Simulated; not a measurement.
Input:

```xyz
5
Lattice="5.5775 0.0000 0.0000 2.7887 4.8302 0.0000 2.7887 -1.6101 2.3608" Properties=species:S:1:pos:R:3 pbc="T T T"
K      0.0000     0.0000     0.0000
Ta     2.7887     1.6101     1.1804
O      2.7887     0.0000     0.0000
O      1.3944     2.4151     0.0000
O      4.1831     2.4151     0.0000
```

No spin polarisation.

Level of theory: Kohn–Sham DFT with the PBE functional, run with PAW and 420 eV plane waves, no spin-orbit coupling. k-mesh 8×8×8 (Γ-centred); smearing 0.05 eV (Fermi–Dirac).

### Question
What gap character does the calculation give?

### Answer
Indirect, T → Γ.

### Question
Estimate the band gap.

### Answer
2.16 eV.

### Question
What is the computed mean in-plane stress (compression positive)?

### Answer
+7.3 GPa.

Spin-orbit coupling, missing from the scalar runs, can matter with Ta. The cells carry an imposed strain or load. No phonon test of stability was made. The cell was made from KTaO3 in the cubic perovskite structure (space group Pm-3m, No. 221) by this change: biaxial strain −2.00 %, plane normal [111], relaxed out of plane.
